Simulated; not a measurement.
A set of related cells and their band gap.

Cell A: Si3N4 (Fd-3m), 14 atoms in the cell; this is a structure built by hand that this text hasn't matched to a measured one, k-point mesh 8×8×8 on the run's own vectors.
```xyz
14
Lattice="0.0000 3.8943 3.8943 3.8943 0.0000 3.8943 3.8943 3.8943 0.0000" Properties=species:S:1:pos:R:3 pbc="T T T"
Si     0.9736     0.9736     0.9736
Si     2.9207     0.9736     2.9207
Si     2.9207     2.9207     0.9736
Si     0.9736     2.9207     2.9207
Si     5.8414     5.8414     5.8414
Si     3.8943     3.8943     3.8943
N      2.8626     2.8626     2.8626
N      4.9259     2.8626     4.9259
N      4.9259     4.9259     2.8626
N      2.8626     4.9259     4.9259
N      6.8731     6.8731     6.8731
N      4.8098     6.8731     4.8098
N      4.8098     4.8098     6.8731
N      6.8731     4.8098     4.8098
```

Cell B: Ge3N4 (Fd-3m), 14 atoms in the cell; this is a cell from a database of computed structures that this text hasn't matched to a measured one, k-point mesh 8×8×8 on the run's own vectors.
```
CELL_PARAMETERS angstrom
      0.00000     4.15672     4.15672
      4.15672     0.00000     4.15672
      4.15672     4.15672     0.00000
ATOMIC_POSITIONS crystal
  Ge 0.62500 0.62500 0.62500
  Ge 0.62500 0.12500 0.62500
  Ge 0.12500 0.62500 0.62500
  Ge 0.62500 0.62500 0.12500
  Ge 0.00000 0.00000 0.00000
  Ge 0.25000 0.25000 0.25000
  N  0.38321 0.38321 0.85037
  N  0.86679 0.86679 0.86679
  N  0.38321 0.85037 0.38321
  N  0.39963 0.86679 0.86679
  N  0.85037 0.38321 0.38321
  N  0.86679 0.39963 0.86679
  N  0.38321 0.38321 0.38321
  N  0.86679 0.86679 0.39963
```

Computed with an electronic-structure code (plane waves, PAW), its PAW set soft_1, cutoff 420 eV. The structures are at rest with PBE; other levels are single points on them. HSE06 runs on coarser k-point meshes, which give the PBE gaps of the finer ones within 0.03 eV. Neutral cells; Fermi-Dirac smearing of at most 0.05 eV in the solids, energies taken to zero width. The lattices are those relaxed with PBE, so at other levels the solids can be strained, which adds to the spread. No structure search was made; lower ones may exist. The runs are scalar-relativistic, without spin-orbit coupling. A dispersion term ran beside these levels; it doesn't touch the electrons. Gaps are highest filled to lowest empty Kohn-Sham level on the run's k-point mesh, states of defects and surfaces included; edges off the mesh make the true gap smaller, and under 0.08 eV counts as none.

**Question.** Give the band gap (eV) at the level PBE, cell by cell.

**Answer.** 
```csv
system,PBE
A,3.35 (indirect)
B,1.87 (direct)
```

With PBE the value of A exceeds that of B by 1.48 eV.

**Question.** And at the other levels?

**Answer.** 
| cell | HSE06 |
|---|---|
| A | 4.65 |
| B | 3.18 |

With HSE06 the value of A exceeds that of B by 1.47 eV.

The program is a quantum-chemistry and plane-wave code.
